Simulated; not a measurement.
# GaCuSe2: uniaxial strain ε_xx = −3.25 %

Start from GaCuSe$_{2}$ in the chalcopyrite structure (space group I-42d, No. 122; a = 5.672 Å, c = 11.263 Å). Axes: x, y, z lie along a, b, c of the conventional cell.

It is then changed as follows: the cell is compressed by 3.25 % along x with no lateral relaxation; the atoms relax in the strained cell.

Calculations: PBE, PAW, 420 eV (scalar-relativistic without spin-orbit coupling). Γ-centred 8×8×8 mesh, Fermi–Dirac width 0.05 eV.

Volume per atom: 21.91 Å³ (base 22.64 Å³)
Space group: I2_12_12_1 (No. 24) (base I-42d (No. 122))
Shortest interatomic distance: 240.1 pm (base 243.0 pm)
Energy relative to the base (free energy F): +6.5 meV/atom
Pressure (mean of the normal stresses, compression positive): 2.1 GPa (base 0.0 GPa)
Band gap: 0.13 eV (base zero)
Gap character: direct at Γ
Valence-band top at Γ (three highest levels, from the VBM): 0.00, -0.01, -0.11 eV
Stress (xx, yy, zz, yz, xz, xy; compression positive): (2.9, 1.8, 1.8, 0.0, 0.0, 0.0) GPa (rough)

Final structure:

```
CELL_PARAMETERS angstrom
     -2.74378     2.83594     5.63126
      2.74378    -2.83594     5.63126
      2.74378     2.83594    -5.63126
ATOMIC_POSITIONS crystal
  Cu 0.75050 0.25050 0.50000
  Cu 0.99950 0.99950 0.00000
  Ga 0.24953 0.74953 0.50000
  Ga 0.50047 0.50047 0.00000
  Se 0.11919 0.12500 0.49419
  Se 0.63081 0.62500 0.50581
  Se 0.37500 0.88346 0.00846
  Se 0.87500 0.36654 0.99154
```

Without a gap, meshes like the base's 8×8×8 leave anisotropic stresses uncertain by several tenths of a GPa, and small strain energies with them. Whether these cells are dynamically stable was not tested. The final runs are not spin-polarised. A zero or small gap of GaCuSe2 can be the functional's error rather than a property of the material. Labels are those of the standard path for the cell's own space group.
